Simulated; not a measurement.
Starting structure for the (320) surface of fcc Au in its 1x1 cell, outermost plane spacing 0.58 Å in the ideal cut.

```yaml
crystal:
  lattice:
    - [4.15721, 0.00000, 0.00000]
    - [-2.07861, 7.49452, 0.00000]
    - [0.00000, 0.00000, 26.50000]
  atoms:
    - { symbol: Au, position: [0.19231, 0.38462, 0.30421] }
    - { symbol: Au, position: [0.38462, 0.76923, 0.32596] }
    - { symbol: Au, position: [0.57692, 0.15385, 0.34772] }
    - { symbol: Au, position: [0.76923, 0.53846, 0.36947] }
    - { symbol: Au, position: [0.96154, 0.92308, 0.39123] }
    - { symbol: Au, position: [0.15385, 0.30769, 0.41298] }
    - { symbol: Au, position: [0.34615, 0.69231, 0.43474] }
    - { symbol: Au, position: [0.53846, 0.07692, 0.45649] }
    - { symbol: Au, position: [0.73077, 0.46154, 0.47825] }
    - { symbol: Au, position: [0.92308, 0.84615, 0.50000] }
    - { symbol: Au, position: [0.11538, 0.23077, 0.52175] }
    - { symbol: Au, position: [0.30769, 0.61538, 0.54351] }
    - { symbol: Au, position: [0.50000, 0.00000, 0.56526] }
    - { symbol: Au, position: [0.69231, 0.38462, 0.58702] }
    - { symbol: Au, position: [0.88462, 0.76923, 0.60877] }
    - { symbol: Au, position: [0.07692, 0.15385, 0.63053] }
    - { symbol: Au, position: [0.26923, 0.53846, 0.65228] }
    - { symbol: Au, position: [0.46154, 0.92308, 0.67404] }
    - { symbol: Au, position: [0.65385, 0.30769, 0.69579] }
```

Method: PBE (plane waves to 420 eV, PAW).

Set-up: 19 atoms, 10.4 Å thick at the start (thin: gaps and levels are the slab's own); mesh 9x5x1; 0.1 eV smearing; dipole correction on; all atoms relaxed; held to the part of the start's symmetry that mesh and held atoms allow; no spin, no spin-orbit, no U.

Question: Which atoms move most when this structure relaxes, how far, and what energy is gained?

Answer: the energy falls by 0.36 eV. Moves over a fifth of the largest (Å, atoms counted from 1):

```
atom    Δx     Δy     Δz
----  ----  -----  -----
Au1   0.00   0.02   0.25
Au19  0.00  -0.02  -0.25
Au5   0.00   0.08  -0.12
Au15  0.00  -0.08   0.12
Au2   0.00   0.03   0.11
Au3   0.00  -0.01  -0.12
Au17  0.00   0.01   0.12
Au18  0.00  -0.03  -0.11
Au6   0.00  -0.02   0.08
Au14  0.00   0.02  -0.08
Au4   0.00   0.06  -0.04
Au16  0.00  -0.06   0.04
```

Path of the relaxation:

| step | E − E_final (eV) | largest force component (eV/Å) |
|---|---|---|
| 1 | 0.357 | 0.779 |
| 2 | 0.035 | 0.212 |
| 3 | 0.005 | 0.072 |
| 4 | 0.000 | 0.011 |
